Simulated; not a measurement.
**BaS: response to strain**

Start from BaS in the rock salt structure (space group Fm-3m, No. 225; a = 6.4288 Å). Axes: x, y, z lie along the cube axes.

Strains are applied to the cell and any free atomic positions relax; under biaxial strain the out-of-plane vector relaxes too.

The values are results of PBE, no SOC, not measurements.

Notes on the quantities. energy relative to the base: free energy F.

```csv
"biaxial strain, plane normal [111], relaxed out of plane (%)",energy relative to the base (meV/atom)
0,0.0
0.42,0.3
0.83,?
1.25,2.3
1.67,4.0
2.08,6.1
2.5,8.8
```

**Question.** Fit ΔE = Aε² + Bε³ (ε in %) to the rows shown and predict the withheld row.

**Answer.** Least squares on the printed values gives A = 1.50 and B = -0.036 meV/atom (largest residual 0.0 meV/atom); this predicts 1.0 meV/atom, and the run gives 1.0 meV/atom, in agreement.

No phonon test of stability was made.
